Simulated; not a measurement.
We consider cubic perovskite RbZnF3, described by r²SCAN (PAW).

Excerpt of the program's output:

```
Crystal: 5 atoms, lattice volume = 72.045 Å³
Basis set: ecut = 560 eV, 2109 PW (Γ), exchange–correlation on 108×108×108 points (27 copies of the dense FFT grid, shifted against one another)
Bands: 26, of which v1, the nominal top of the filled ones, is band 21 counted from 1 (20 counted from 0)
Symmetry: 48 space group operations
Space group: Pm-3m (ITA 221), of the structure as read, at distance tolerance 4.2e-5 Å
k-points: 35 of 512
Functional: x = r2scan, c = r2scan; τ floored in thin density (d = 2e-4 eV/Å³)
SCF iter   1: F=—  HF=-9038.261660 eV  |F-HF|=—  |Δ(HF+E_count)|=         —  Δρ=1.27e-2  dr2=6.67e-2  dr2_τ=8.16e-2
SCF iter   2: F=—  HF=-9038.306470 eV  |F-HF|=—  |Δ(HF+E_count)|=   4.48e-2  Δρ=4.17e-3  dr2=6.13e-3  dr2_τ=1.05e-3
  ...
SCF iter   8: F=—  HF=-9038.304970 eV  |F-HF|=—  |Δ(HF+E_count)|=   2.19e-8  Δρ=3.03e-6  dr2=4.49e-9  dr2_τ=3.38e-10
SCF iter   9: F=-9038.304970 eV  HF=-9038.304970 eV  |F-HF|=9.09e-12  |Δ(HF+E_count)|=   1.25e-9  Δρ=3.49e-7  dr2=6.65e-11  dr2_τ=4.40e-12
SCF 1 converged in 9 iterations: F = -9038.304970 eV  dr2 = 6.65e-11
SCF converged after 9 iterations
Free energy (F): -9038.304970 eV
Internal energy: -9038.304970 eV  (E = F + TS)
E sigma→0 (E₀):  -9038.304970 eV
Fermi energy:    5.679067 eV
--- Forces (eV/Å), atoms counted from 1 ---
  atom   1  Rb    -0.00000000     0.00000000     0.00000000
  atom   2  Zn     0.00000000    -0.00000000    -0.00000000
  atom   3  F      0.00000000    -0.00000000    -0.00000000
  atom   4  F      0.00000000     0.00000000     0.00000000
  atom   5  F      0.00000000    -0.00000000     0.00000000
--- Stress (GPa, compression-positive) ---
       -2.977742       0.000000      -0.000000
        0.000000      -2.977742       0.000000
        0.000000       0.000000      -2.977742
  P = ⅓ Tr σ = -2.9777 GPa (-29.777 kbar)
```

Write an input file that produces this run.

This is not unique; one that fits is 
Input:
```yaml
crystal:
  lattice:
    - [4.1610262159, 0.0, 0.0]
    - [0.0, 4.1610262159, 0.0]
    - [0.0, 0.0, 4.1610262159]
  atoms:
    - { symbol: Rb, position: [0.0, 0.0, 0.0] }
    - { symbol: Zn, position: [0.5, 0.5, 0.5] }
    - { symbol: F, position: [0.5, 0.0, 0.5] }
    - { symbol: F, position: [0.0, 0.5, 0.5] }
    - { symbol: F, position: [0.5, 0.5, 0.0] }
basis:
  ecutwfc: 560
  ecutrho_ratio: 4
  xc_grid: 3
kpoints:
  mp_grid: { grid: [8, 8, 8] }
hamiltonian:
  xc: r2scan
  dispersion: none
  pseudopotentials: { kind: paw }
scf:
  occupations: { method: fermi_dirac, width: 0.01 }
  convergence: { dr2_threshold: 0.0000000005 }
output:
  forces: true
  stress: true
  eigenvalues: true
```

The cell is one volume of an energy–volume scan, off the minimum.

The PAW data were made under PBE.

Note: this is a single point with the cell and atoms held in the cubic structure, which can be a saddle point above a distorted one.
